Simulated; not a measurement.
# VBiO4: pressure 45 GPa

The reference is VBiO4 (space group I4_1/a, No. 88; a = 5.121 Å, c = 11.623 Å).

It is then changed as follows: cell and atoms relaxed at a pressure of 45 GPa.

Computed with r2SCAN (PAW; 500 eV plane waves; no spin-orbit coupling), earlier PAW set. k-mesh 7×7×7 (Γ-centred); smearing 0.05 eV (Fermi–Dirac).

The volume per atom falls by 2.42 Å³ to 10.28 Å³ and the density goes up by 1.66 g/cm³ (7.06 g/cm³ → 8.72 g/cm³). The lattice parameter a falls by 0.2805 Å to 4.841 Å and the c/a ratio decreases by 0.094, from 2.270 to 2.176. The shortest interatomic distance decreases by 0.037 Å to 1.686 Å and the enthalpy H = E + PV relative to the base's energy amounts to +3.18 eV/atom. The band gap shrinks by 1.17 eV (2.48 eV → 1.31 eV) (an upper bound: an edge found on the path is not a true extremum; the changed cell).

With Bi present, leaving out spin-orbit coupling can change the band edges. Load acts through the strain it causes; cell and atoms are relaxed under it. Stability against distortions was not tested. No other phases were tried under pressure. Starting moments on V died away for the base, as expected for V⁵⁺ with its empty d shell. All final runs are without spin polarisation.
